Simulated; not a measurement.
Abridged output:

```
Pseudopotential: Nb, paw, valence charge 13
Pseudopotential: P, paw, valence charge 5
Crystal: 2 atoms, lattice volume = 32.089 Å³
Basis set: ecut = 420 eV, 635 PW (Γ), exchange–correlation on 48×48×48 points (8 copies of the dense FFT grid, shifted against one another)
Bands: 13, of which v1, the nominal top of the filled ones, is band 9 counted from 1 (8 counted from 0)
Symmetry: 12 space group operations
k-points: 240 of 3584 (time reversal used)
Functional: x = pbe(κ = 0.804, μ = 0.2195149727645171), c = pbe(β = 0.06672455060314922)
SCF iter   1: F=—  HF=-5310.015999 eV  |F-HF|=—  |Δ(HF+E_count)|=         —  Δρ=8.39e-3  dr2=1.93e-2  ethr=1.77e-3  ⟨swp⟩=5.4  Hψ=19100  notcnv=0
SCF iter   2: F=—  HF=-5310.015391 eV  |F-HF|=—  |Δ(HF+E_count)|=   6.08e-4  Δρ=5.24e-3  dr2=9.41e-3  ethr=1.07e-4  ⟨swp⟩=1.0  Hψ=5044  notcnv=0
SCF 1 converged in 7 iterations: F = -5310.014249 eV  dr2 = 1.97e-11
SCF converged after 7 iterations
Free energy (F): -5310.014249 eV
Internal energy: -5310.010298 eV  (E = F + TS)
E sigma→0 (E₀):  -5310.012274 eV
Entropy (-TS):   -0.003950 eV (-1.975 meV/atom)
Fermi energy:    14.735865 eV
--- Forces (eV/Å), atoms counted from 1 ---
  atom   1  Nb     0.00000000     0.00000000     0.00000000
  atom   2  P     -0.00000000     0.00000000     0.00000000
--- Stress (GPa, compression-positive) ---
       -0.000933      -0.000000       0.000000
       -0.000000      -0.000933       0.000000
        0.000000       0.000000       0.000298
  P = ⅓ Tr σ = -0.0005 GPa (-0.005 kbar)
```

Task: What was computed, and what are the main results?

Result: NbP, 2 atoms in the cell, with PBE/PAW, scalar-relativistic without spin-orbit coupling. The last SCF converged to F = -5310.014249 eV, or -2655.0071 eV per atom, at a pressure of 0.00 GPa. The total energy compares only with runs of the same code, potentials and settings.

No phonon test of stability was made. The final runs are not spin-polarised. The cell was made from MoP by this change: Mo → Nb; the result is a hypothetical phase, not in the database extracts checked.
